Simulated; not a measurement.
A calculation on antifluorite Li2Se returned lattice constant a 5.945 Å, formation enthalpy -1.258 eV/atom.

For reference: lattice constant a 6.002 Å (measured, temperature not stated, not corrected to a static lattice; as tabulated in Syrotyuk et al. (2015), arXiv:1510.06546); formation enthalpy -1.45 eV/atom (measured, 298 K, not corrected to a static lattice; as tabulated in Zhang et al. (2018), doi:10.1038/s41524-018-0065-z).

Task: Which level of theory produced these numbers?
(A) PBEsol
(B) HSE06
(C) PBE
(D) PBE-D3(BJ)

Result: A, PBEsol

The others give: HSE06 5.969 Å, -1.389 eV/atom; PBE 6.006 Å, -1.271 eV/atom; PBE-D3(BJ) 5.857 Å, -1.316 eV/atom.

Unless a cell is named, each level is at its own relaxed cell (HSE06 17.72, PBE 18.06, PBE-D3(BJ) 16.74, PBEsol 17.51 Å³/atom).

Caveats: hybrids on metals are sensitive to the k mesh and can open a false gap (HSE06). The program's density-functional and Hartree–Fock values are scalar-relativistic unless marked +SOC, with PAW data made under PBE.
